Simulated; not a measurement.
SrO under load (space group Fm-3m), PBE, rigid bands. Condition of this run: hydrostatic pressure of -1.8 GPa (compression positive) (the target of the relaxation). Band gap 3.32 eV, N_c = 3.35e19 cm⁻³ and N_v = 2.52e20 cm⁻³ at 300 K, conductivity masses of 0.524 mₑ (electrons) and 1.39 mₑ (holes). Take k_BT = 0.02585 eV.

A film of it is 5 nm thick. Estimate the confinement energies in an infinite well.

ħ²π²/(2m t²) = 0.376 eV·nm²/(m/mₑ × t²) gives 28.7 meV for electrons and 10.8 meV for holes, so the gap would widen to about 3.36 eV. Finite barriers and nonparabolic bands lower this, and with several valleys or bands the heaviest mass along the normal sets the lowest level, not this average.

Find the intrinsic carrier density and the intrinsic Fermi level.

n_i = √(N_c N_v) exp(−E_g/2k_BT) = 9.19e19 × exp(−64.21) = 1.2e-8 cm⁻³. The level lies (k_BT/2) ln(N_v/N_c) = 26 meV from mid-gap (positive towards the conduction band). Each 0.1 eV added to the gap lowers n_i by a factor of 6.9.

What thermal injection velocity √(2k_BT/πm) limits a ballistic channel?

7.43e6 cm/s for electrons and 4.56e6 cm/s for holes, a ratio of √(m_h/m_e) = 1.63, for dilute carriers.

Rigid bands with the computed gap; masses take one relaxation time for all states. Spin-orbit coupling is left out; where it splits the top of the valence band, N_v and the p-type Seebeck coefficient come out somewhat high without it. Geometry: cell and atoms relaxed with PBEsol.
